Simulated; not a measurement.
System: rock-salt PrS. Method: PBE (plane waves, PAW).

Run with plane-wave cutoff 500 eV, spin-polarised start, scalar-relativistic PAW data made under PBE.

Computed at the level's own relaxed cell.

Q: Predict the equilibrium volume per atom and lattice parameter a.

A: 
* **equilibrium volume per atom**: 24.08 Å³/atom
* **lattice parameter a**: 5.776 Å

Note: the magnetic order was assumed, not searched for or taken from measurement; the 4f shell is treated without U or exact exchange, so its levels and filling can be wrong.

Spin–orbit coupling is not included.

Computing time: around 70 core-seconds (rough).
